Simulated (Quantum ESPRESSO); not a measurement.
**Worked example: self-consistent single point of Bi₂WO₆ (Aea2, 18 atoms in the cell) in Quantum ESPRESSO**

Method of the run: LDA (PW92), PseudoDojo standard norm-conserving (LDA) pseudopotentials (plane waves; Quantum ESPRESSO).

Input:

```fortran
&CONTROL
   calculation = 'scf'
   prefix = 'scf'
   outdir = './tmp/'
   pseudo_dir = './'
   tprnfor = .true.
   tstress = .true.
/
&SYSTEM
   ibrav = 0
   celldm(1) = 10.22915176
   nat = 18
   ntyp = 3
   ecutwfc = 85
   occupations = 'smearing'
   smearing = 'gauss'
   degauss = 0.00147
/
&ELECTRONS
   conv_thr = 1e-10
   mixing_beta = 0.3
/
ATOMIC_SPECIES
Bi   208.9804  Bi.upf
W    183.8400  W.upf
O     15.9990  O.upf
ATOMIC_POSITIONS {crystal}
Bi    0.02363000    0.71237000    0.36571000
Bi    0.97637000    0.36571000    0.71237000
Bi    0.47637000    0.21237000    0.86571000
Bi    0.52363000    0.86571000    0.21237000
W     0.50000000    0.50633000    0.50633000
W     0.00000000    0.00633000    0.00633000
O     0.41904000    0.54322000    0.32794000
O     0.58096000    0.32794000    0.54322000
O     0.08096000    0.04322000    0.82794000
O     0.91904000    0.82794000    0.04322000
O     0.24443000    0.19599000    0.23919000
O     0.75557000    0.23919000    0.19599000
O     0.25557000    0.69599000    0.73919000
O     0.74443000    0.73919000    0.69599000
O     0.76224000    0.00909000    0.51017000
O     0.23776000    0.51017000    0.00909000
O     0.73776000    0.50909000    0.01017000
O     0.26224000    0.01017000    0.50909000
K_POINTS {automatic}
3 3 3  0 0 0
CELL_PARAMETERS {alat}
   1.00000000     0.00000000     0.00000000
   0.00000000     1.50830773     0.50057232
   0.00000000    -1.50830773     0.50057232
```

Log, with long lists cut:

```
     Message from routine setup:
     using ibrav=0 with symmetry is DISCOURAGED, use correct ibrav instead
     G-vector sticks info
     --------------------
     sticks:   dense  smooth     PW     G-vecs:    dense   smooth      PW
     Sum        4491    4491   1237               171077   171077   24695

     bravais-lattice index     =            0
     lattice parameter (alat)  =      10.2292  a.u.
     unit-cell volume          =    1616.2392 (a.u.)^3
     number of atoms/cell      =           18
     number of atomic types    =            3
     number of electrons       =       160.00
     number of Kohn-Sham states=           96
     kinetic-energy cutoff     =      85.0000  Ry
     charge density cutoff     =     340.0000  Ry
     scf convergence threshold =      1.0E-10
     mixing beta               =       0.3000
     number of iterations used =            8  plain     mixing
     Exchange-correlation= SLA  PW   NOGX NOGC
                           (   1   4   0   0   0   0   0)

     crystal axes: (cart. coord. in units of alat)
               a(1) = (   1.000000   0.000000   0.000000 )
               a(2) = (   0.000000   1.508308   0.500572 )
               a(3) = (   0.000000  -1.508308   0.500572 )

     reciprocal axes: (cart. coord. in units 2 pi/alat)
               b(1) = (  1.000000  0.000000 -0.000000 )
               b(2) = ( -0.000000  0.331497  0.998857 )
               b(3) = (  0.000000 -0.331497  0.998857 )

     ./Bi.upf
     Pseudo is Norm-conserving + core correction, Zval = 15.0
     Using radial grid of 1456 points,  8 beta functions with:

     ./W.upf
     Pseudo is Norm-conserving + core correction, Zval = 14.0
     Using radial grid of 1380 points,  8 beta functions with:

     ./O.upf
     Pseudo is Norm-conserving + core correction, Zval =  6.0
     Using radial grid of  926 points,  5 beta functions with:

     atomic species   valence    mass     pseudopotential
   [... lines left out ...]
        15        O      tau(  15) = (   0.7622400  -0.7557828   0.2599272  )
        16        O      tau(  16) = (   0.2377600   0.7557828   0.2599272  )
        17        O      tau(  17) = (   0.7377600   0.7525249   0.2599272  )
        18        O      tau(  18) = (   0.2622400  -0.7525249   0.2599272  )

     number of k points=     8  Gaussian smearing, width (Ry)=  0.0015
                       cart. coord. in units 2pi/alat
        k(    1) = (   0.0000000   0.0000000   0.0000000), wk =   0.0740741
        k(    2) = (   0.0000000  -0.1104991   0.3329522), wk =   0.2962963
        k(    3) = (   0.0000000   0.0000000   0.6659044), wk =   0.1481481
        k(    4) = (   0.0000000   0.2209982  -0.0000000), wk =   0.1481481
        k(    5) = (   0.3333333   0.0000000   0.0000000), wk =   0.1481481
        k(    6) = (   0.3333333  -0.1104991   0.3329522), wk =   0.5925926
        k(    7) = (   0.3333333   0.0000000   0.6659044), wk =   0.2962963
        k(    8) = (   0.3333333   0.2209982  -0.0000000), wk =   0.2962963

     Dense  grid:   171077 G-vectors     FFT dimensions: (  64,  96,  96)

     Initial potential from superposition of free atoms

     starting charge     159.9964, renormalised to     160.0000
     Self-consistent Calculation

     iteration #  1     ecut=    85.00 Ry     beta= 0.30
     Davidson diagonalization with overlap
     ethr =  1.00E-02,  avg # of iterations =  2.0

     total energy              =   -1352.46600875 Ry
     estimated scf accuracy    <       6.52161472 Ry

     iteration #  2     ecut=    85.00 Ry     beta= 0.30
     Davidson diagonalization with overlap
     ethr =  4.08E-03,  avg # of iterations =  2.0

     total energy              =   -1353.60560684 Ry
     estimated scf accuracy    <       0.52936383 Ry

     iteration #  3     ecut=    85.00 Ry     beta= 0.30
     Davidson diagonalization with overlap
     ethr =  3.31E-04,  avg # of iterations =  2.8

     total energy              =   -1353.69358519 Ry
     estimated scf accuracy    <       0.11571505 Ry

   [... 10 blocks of this kind left out ...]

     iteration # 14     ecut=    85.00 Ry     beta= 0.30
     Davidson diagonalization with overlap
     ethr =  7.64E-13,  avg # of iterations =  2.2

     total energy              =   -1353.69625319 Ry
     estimated scf accuracy    <          1.7E-10 Ry

     iteration # 15     ecut=    85.00 Ry     beta= 0.30
     Davidson diagonalization with overlap
     ethr =  1.09E-13,  avg # of iterations =  3.4
     End of self-consistent calculation

          k = 0.0000 0.0000 0.0000 ( 21329 PWs)   bands (ev):

   -64.5214 -64.5203 -28.9793 -28.9188 -28.9113 -28.8480 -28.8038 -28.7939
   -11.7797 -11.7763 -11.7680 -11.5039 -11.4922 -11.4898 -11.4775 -11.4706
   -11.4552 -11.4432 -11.4292 -11.4074 -11.4056 -11.4002 -11.3874 -11.3840
   -11.3804 -11.3620 -11.3589 -11.3556  -8.7722  -8.1689  -7.4917  -6.9524
    -6.8786  -6.7787  -6.6510  -6.5793  -6.4896  -6.0650  -5.7717  -5.5219
    -0.1796   0.0069   0.3926   2.6634   3.1012   3.1029   3.9902   4.1718
     4.5055   4.6168   5.2616   5.3751   5.6866   6.1195   6.3710   6.4642
     6.5168   6.5632   6.7379   6.7726   6.7915   7.3020   7.3477   7.3571
     7.4427   7.7066   7.7904   8.0146   8.3424   8.3789   8.7600   8.7652
     9.0720   9.1381   9.1828   9.1846   9.2514   9.3426   9.4353   9.7532
    11.9219  13.1012  13.2435  13.4997  13.7098  13.7755  14.1457  14.7736
    14.7862  14.8200  15.3775  15.4974  16.1225  16.6267  16.8886  16.9534

          k = 0.0000-0.1105 0.3330 ( 21376 PWs)   bands (ev):

   -64.5211 -64.5205 -28.9641 -28.9338 -28.8957 -28.8641 -28.8015 -28.7966
   -11.7678 -11.7678 -11.7018 -11.5441 -11.4841 -11.4804 -11.4798 -11.4654
   -11.4541 -11.4386 -11.4248 -11.4158 -11.4126 -11.4091 -11.4041 -11.3927
   -11.3908 -11.3886 -11.3744 -11.3670  -8.3611  -7.8368  -7.4177  -7.2860
    -7.1093  -6.8946  -6.8331  -6.7122  -6.4201  -5.9684  -5.9171  -5.7278
    -0.0945   0.1786   0.8697   2.1918   3.8596   3.9149   4.3347   4.5525
     4.6662   4.8213   4.8501   5.2923   5.4970   5.5115   5.6778   5.9316
     6.0853   6.3697   6.4198   6.6116   6.8549   7.3035   7.3172   7.5127
     7.7861   7.8442   7.9609   8.2577   8.2781   8.3814   8.4362   8.7223
     8.7997   8.8500   8.9876   9.1245   9.3372   9.3790   9.4220   9.7398
    12.6076  13.2535  13.5853  13.6660  13.8284  14.0728  14.3178  14.5680
    14.5900  14.7401  15.5947  15.8019  15.9589  16.3170  16.5596  16.7710

   [... 6 blocks of this kind left out ...]

     the Fermi energy is    10.7569 ev

!    total energy              =   -1353.69625319 Ry
     estimated scf accuracy    <          3.0E-11 Ry
   [... lines left out ...]
     atom    6 type  2   force =     0.00000000    0.00000000   -0.01234776
     atom    7 type  3   force =    -0.00246118    0.00948806   -0.00264028
     atom    8 type  3   force =     0.00246118   -0.00948806   -0.00264028
     atom    9 type  3   force =     0.00246118    0.00948806   -0.00264028
     atom   10 type  3   force =    -0.00246118   -0.00948806   -0.00264028
     atom   11 type  3   force =     0.01232944   -0.00140950    0.00973000
     atom   12 type  3   force =    -0.01232944    0.00140950    0.00973000
     atom   13 type  3   force =    -0.01232944   -0.00140950    0.00973000
     atom   14 type  3   force =     0.01232944    0.00140950    0.00973000
     atom   15 type  3   force =    -0.00032695   -0.00236996    0.00319829
     atom   16 type  3   force =     0.00032695    0.00236996    0.00319829
     atom   17 type  3   force =     0.00032695   -0.00236996    0.00319829
     atom   18 type  3   force =    -0.00032695    0.00236996    0.00319829

     Total force =     0.050491     Total SCF correction =     0.000018

          total   stress  (Ry/bohr**3)                   (kbar)     P=       12.61
   0.00009321   0.00000000   0.00000000           13.71        0.00        0.00
   0.00000000   0.00009421  -0.00000000            0.00       13.86       -0.00
   0.00000000  -0.00000000   0.00006966            0.00       -0.00       10.25

   JOB DONE.
```

The run converged in 15 iterations.

The starting cell comes from a database of computed structures (which also holds hypothetical and non-ambient phases and stackings), without a prior relaxation at this level. Its lattice was rescaled by a random factor within 2.5 % of one.

Cost on one core of a shared machine: roughly 10 min.
